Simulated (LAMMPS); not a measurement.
System: a symmetric tilt boundary about [001] in Ni (fcc), boundary plane (430) of one grain on (4-30) of the other.

Computed with classical force field (static), pair style adp, file Ni.adp, run in LAMMPS.

The boundary energy (lowest found) is 1.04 J/m², the excess volume is 0.22 Å and the Σ comes out as 25. The rotation about the axis comes out as 73.74 ° and the disorientation (full cubic symmetry) is 16.26 °. The largest excess energy of an atom is 0.34 eV. The lattice constant at 0 K is 3.520 Å and the cost comes out as very roughly 80 core-seconds.

Potential: file Ni.adp of the LAMMPS distribution; its header cites Mishin et al, Acta Mater, 53, 4029 (2005).
